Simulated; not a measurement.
ZnO (P6_3mc), r2SCAN with spin-orbit coupling, rigid bands. Band gap 1.22 eV, N_c = 2.33e18 cm⁻³ and N_v = 7.75e19 cm⁻³ at 300 K, conductivity masses along z (a = (3.24, 0.00, 0.00) Å; b = (-1.62, 2.80, 0.00) Å; c = (0.00, 0.00, 5.21) Å) of 0.204 mₑ (electrons) and 2.84 mₑ (holes). Take k_BT = 0.02585 eV.

Question: What thermal injection velocity √(2k_BT/πm) limits a ballistic channel along the direction named?

Answer: 1.19e7 cm/s for electrons and 3.19e6 cm/s for holes, a ratio of √(m_h/m_e) = 3.73, for dilute carriers.

Question: What built-in voltage has an abrupt junction with N_A = 1e16 and N_D = 1e17 cm⁻³, all dopants ionised?

Answer: V_bi = E_g/e − (k_BT/e) ln(N_c N_v/(N_A N_D)) = 1.22 − 0.02585 × 12.10 = 0.91 V, for the computed gap.

Question: A film of it is 3 nm thick, with its normal along the direction named. Estimate the confinement energies in an infinite well.

Answer: ħ²π²/(2m t²) = 0.376 eV·nm²/(m/mₑ × t²) gives 205 meV for electrons and 14.7 meV for holes, so the gap would widen to about 1.44 eV. Finite barriers and nonparabolic bands lower this, and with several valleys or bands the heaviest mass along the normal sets the lowest level, not this average.

Rigid bands with the computed gap; masses take one relaxation time for all states.
